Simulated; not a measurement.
CdSe under load (space group P6_3mc), the program with PBE with spin-orbit coupling, rigid bands. Condition of this run: hydrostatic pressure of 4.2 GPa (compression positive) (the target of the relaxation). Band gap 0.70 eV, N_c = 5.84e17 cm⁻³ and N_v = 1.69e19 cm⁻³ at 300 K, conductivity masses along x (a = (4.20, 0.00, 0.00) Å; b = (-2.10, 3.64, 0.00) Å; c = (0.00, 0.00, 6.87) Å) of 0.0869 mₑ (electrons) and 0.748 mₑ (holes). Take k_BT = 0.02585 eV.

Question: Find the intrinsic carrier density and the intrinsic Fermi level.

Answer: n_i = √(N_c N_v) exp(−E_g/2k_BT) = 3.14e18 × exp(−13.54) = 4.1e12 cm⁻³. The level lies (k_BT/2) ln(N_v/N_c) = 43 meV from mid-gap (positive towards the conduction band). Each 0.1 eV added to the gap lowers n_i by a factor of 6.9.

Question: What thermal injection velocity √(2k_BT/πm) limits a ballistic channel along the direction named?

Answer: 1.83e7 cm/s for electrons and 6.22e6 cm/s for holes, a ratio of √(m_h/m_e) = 2.93, for dilute carriers.

Question: A film of it is 5 nm thick, with its normal along the direction named. Estimate the confinement energies in an infinite well.

Answer: ħ²π²/(2m t²) = 0.376 eV·nm²/(m/mₑ × t²) gives 173 meV for electrons and 20.1 meV for holes, so the gap would widen to about 0.89 eV. Finite barriers and nonparabolic bands lower this, and with several valleys or bands the heaviest mass along the normal sets the lowest level, not this average.

The wurtzite structure is held here, though bulk CdSe turns to rock salt under such a pressure. Rigid bands with the computed gap, which PBE puts far too low for CdSe, so that n_i comes out far too high; masses take one relaxation time for all states. Geometry: cell and atoms relaxed with PBEsol.
